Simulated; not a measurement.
How the cohesive energy of MoPt (Pmma, No. 51; structure not from a measured cell) moves with the method

No measured value is used here.

| level (code) | value (eV/atom) | cell (Å³/atom) |
|---|---|---|
| LDA | 7.98 | 14.62 |
| PBEsol | [?] | 14.87 |
| r²SCAN | 6.00 | 15.13 |

### Question
Complete the blanks.

### Answer

- PBEsol, value (eV/atom): 7.13

Density-functional levels without +SOC have no spin–orbit coupling, which shifts binding energies of heavy elements. LDA, PBEsol, r²SCAN: the run has no spin polarisation, so it can have missed a magnetic state. LDA, PBEsol, r²SCAN: the relaxation could not lower the start's symmetry, so the cell can be a saddle point above a distorted one. LDA, PBEsol: the free Pt atom has partly filled degenerate levels, unlike under r²SCAN, so it can lie above its ground state and make the cohesive energy too large. Each level is taken at its own relaxed cell. Cutoffs differ between the levels. The program's density-functional and Hartree–Fock values are scalar-relativistic unless marked +SOC, with PAW data made under PBE.
